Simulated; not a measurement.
Take GaAs in the zinc blende structure (space group F-43m, No. 216; a = 5.7456 Å) as the base. Axes: x, y, z lie along the cube axes.

Level of theory: PBE (plane waves to 420 eV, PAW, spin-orbit coupling left out).

Before the change:

| Property | Result |
|---|---|
| Gap character | direct at Γ |

It is then changed as follows: biaxial strain +2.08 %, plane normal [111], relaxed out of plane (Cartesian); in-plane vectors clamped, the third vector and the atoms free.

Problem. How does this affect the gap character, in-plane stress and out-of-plane strain?

Solution. The gap character goes from direct at Γ to indirect, Γ–S₀ (7 % along) → Γ; the mean in-plane stress (compression positive) comes out as -2.7 GPa; the out-of-plane strain amounts to -0.82 %.

No phonon test of stability was made. Labels are those of the standard path for the cell's own space group.

The program is a first-principles code.
